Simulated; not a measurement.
**Response to strain in C**

Consider C in the diamond structure (space group Fd-3m, No. 227; a = 3.5716 Å). Axes: x, y, z lie along the cube axes.

Strains are applied to the cell and any free atomic positions relax; under biaxial strain the out-of-plane vector relaxes too.

Level of theory: PBE, PAW, cutoff 420 eV, scalar-relativistic without spin-orbit coupling.

Notes on the quantities. energy relative to the base: free energy F.

| biaxial strain, plane normal [111], relaxed out of plane (%) | energy relative to the base (meV/atom) |
|---|---|
| -2.5 | 29.1 |
| -2.08 | 19.9 |
| -1.67 | ? |
| -0.83 | 3.1 |
| -0.42 | 0.8 |
| 0 | 0.0 |

Fit ΔE = Aε² + Bε³ (ε in %) to the rows shown and predict the withheld row.

Least squares on the printed values gives A = 4.36 and B = -0.12 meV/atom (largest residual 0.0 meV/atom); this predicts 12.7 meV/atom, and the run gives 12.7 meV/atom, in agreement.

Whether these cells are dynamically stable was not tested.
